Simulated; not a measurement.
The reference is Bi2Te3 in the Bi2Te3 type structure (space group R-3m, No. 166; a = 4.3152 Å, c = 29.6191 Å (hexagonal axes)).

Now apply this change: the layers are restacked (one layer a cell, next layer shifted by [0, 0], start P-3m1; shifts [u, v] are in units of the layer's in-plane vectors (at 120° in hexagonal layers), while a₁, a₂ are such vectors taken at 60°) and relaxed.

Levels (PAW): PBEsol-D3(BJ) (420 eV, scalar-relativistic without spin-orbit coupling); r2SCAN (500 eV, no SOC); HSE06 (420 eV, no spin-orbit coupling); PBEsol+SOC (420 eV, spin-orbit coupling included).

One geometry, relaxed with PBEsol-D3(BJ), under each level:

```csv
level,band gap
PBEsol-D3(BJ),0.32 eV
r2SCAN,0.51 eV
HSE06,0.68 eV
PBEsol+SOC,0.27 eV
```

Some levels are single points on a geometry relaxed with another level. The runs used Γ-centred k-meshes of 9×9×4 (6×6×2 for HSE06). With spin-orbit coupling the gap is read on that coarse mesh and the valence maximum falls on an off-symmetry mesh point, so the 0.27 eV is an upper bound and the spin-orbit shift is approximate. With Bi and Te present, leaving out spin-orbit coupling can shift gaps and masses markedly. Each relaxation kept the symmetry of its starting cell; stability was not tested. Whether a small gap is open or closed can change with the level of theory.
